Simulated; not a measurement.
## By hand: energy of configuration A over configuration B

Subject: the energy of configuration A over configuration B. The value is E(A) − E(B).

A: a slab of MgO (rock salt, Fm-3m) cut along (100), 27 atoms, square cell of 6.02 Å (36.2 Å²), symmetry Pm, 7.1 Å thick under 16 Å of vacuum, in-plane vectors held at the crystal's; planes from bottom to top: Mg4O4 × 3 | H | O | H, its two faces unlike (dipole correction applied); added, foreign or displaced atoms, above the top plane and within the planes: OH bound through O to 4 Mg at 2.30 Å; OH bound through O to 2 Mg at 2.11 Å; spin state with PBE: run without spin.

B: a slab of MgO (rock salt, Fm-3m) cut along (100), 27 atoms, square cell of 6.02 Å (36.2 Å²), symmetry P1, 6.9 Å thick under 16 Å of vacuum, in-plane vectors held at the crystal's; planes from bottom to top: Mg4O4 × 3 | H | HO, its two faces unlike (dipole correction applied); added, foreign or displaced atoms, above the top plane: H2O bound through O to 1 Mg at 2.24 Å; spin state with PBE: run without spin.

The program with PAW potentials; structures come from PBE relaxations, nuclei static, no net charge. The program runs with its default PAW set. Other levels take these structures. The lattices are those relaxed with PBE, so at other levels the solids can be strained, which adds to the spread. Larger cells are relaxed from a start prepared with the learned potential CHGNet till forces fall under 0.03 eV/Å, which some starts already meet. A dispersion term (D3(BJ), or D4 for r2SCAN) was computed beside these levels and is taken off wherever the name lacks it. Cell A has symmetry Pm and got no random move, so less symmetric positions, which may lie lower, weren't tried.

Total energies of the cells in eV, at zero smearing width. They compare only within one column; the weights balance every element.

| cell | atoms | weight | r2SCAN | LDA |
|---|---|---|---|---|
| A: MgO(100) slab with 2 OH | 27 | +1 | -30574.63500 | -30100.48182 |
| B: MgO(100) slab with H2O | 27 | −1 | -30575.67037 | -30101.68580 |

r2SCAN: (-30574.63500) − (-30575.67037) = 1.035 eV.

LDA: (-30100.48182) − (-30101.68580) = 1.204 eV.
